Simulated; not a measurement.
```xyz
20
Lattice="0.0000 0.0000 5.7170 5.8449 0.0000 0.0000 0.0000 8.1672 0.0000" Properties=species:S:1:pos:R:3 pbc="T T T"
Sr     3.1447     2.0418     0.0635
Ca     2.6514     6.1254     5.6706
Ca     5.5738     6.1254     2.9050
Sr     0.2223     2.0418     2.7950
Zr    -0.0057    -0.0408     0.0064
Zr     2.9168    -0.0408     2.8521
Zr     2.9168     4.1244     2.8521
Zr    -0.0057     4.1244     0.0064
O      1.7084     3.7498     1.1782
O      4.1132     4.5354     4.5543
O      1.1907     4.5354     4.0212
O      4.6308     3.7498     1.6803
O      4.6308     0.3338     1.6803
O      1.1907     7.7154     4.0212
O      4.1132     7.7154     4.5543
O      1.7084     0.3338     1.1782
O      5.7231     2.0418     5.2675
O      0.2285     6.1254     0.5896
O      3.1509     6.1254     2.2689
O      2.8007     2.0418     3.3080
```

Levels used, each named beside its values: PBE (plane waves to 420 eV, PAW); HSE06 (plane waves to 420 eV, PAW). Geometries and values that name no level are of the first. Scalar-relativistic, without spin–orbit coupling; PBE gaps are too small against experiment. Its k-point mesh 4×4×3, Fermi–Dirac width 0.01 eV. HSE06 ran on meshes of its own (3×3×2); its edges and gaps are taken over the mesh and over extra points off it, mostly where PBE has its edges.

Give the composition and order of this alloy cell, and its volume, bond lengths and gap.

A 20-atom cell of (Ca,Sr)ZrO3 started in the GdFeO3-type perovskite structure, site fractions Ca 0.500, Sr 0.500, short-range order +0.33 in the first shell of the mixed sites (0 is random, a negative value favours unlike neighbours), space group Pmc2_1 at the end, an ordered arrangement that its symmetry holds.
- volume per atom = 13.65 Å³
- O–Zr bonds = 2.114 Å on average, from 2.097 to 2.135 (24)
- Sr–Zr bonds = 3.568 Å on average, from 3.406 to 3.777 (16)
- O–Sr bonds = 2.695 Å on average, from 2.495 to 2.943 (16)
- Ca–O bonds = 2.605 Å on average, from 2.369 to 2.834 (16)
- PBE gap over the mesh and listed points off it = 3.87 eV
- HSE06 gap (3×3×2 mesh) = 5.43 eV
